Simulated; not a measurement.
Start from MgSe in the rock salt structure (space group Fm-3m, No. 225; a = 5.508 Å). Axes: x, y, z lie along the cube axes.

Level of theory: PBE (PAW; 420 eV plane waves; no spin-orbit coupling).

Base values:

The band gap is 1.77 eV and the smallest direct gap comes out as 2.40 eV. The electron mass is 0.48 mₑ along k, 0.24 mₑ across (at X) and the pressure is 0.01 GPa.

Now apply this change: uniaxial strain ε_zz = −1.50 %, all other strain components held at zero, atoms relaxed at fixed cell.

Task: How does this affect the band gap, smallest direct gap, electron mass and pressure?

Result: The band gap falls by 0.04 eV (1.77 eV → 1.73 eV); the smallest direct gap rises by 0.073 eV, from 2.40 eV to 2.48 eV; the electron mass goes from 0.48 mₑ along k, 0.24 mₑ across (at X) to 0.47 mₑ along k, 0.24 mₑ across (at X); the pressure (mean of the normal stresses, compression positive) goes up by 0.975 GPa (0.01 GPa → 0.98 GPa).

Masses are band curvatures over ±0.01 Å⁻¹ around the edge. Along k means along the line from Γ to the band edge. Stability against distortions was not tested.
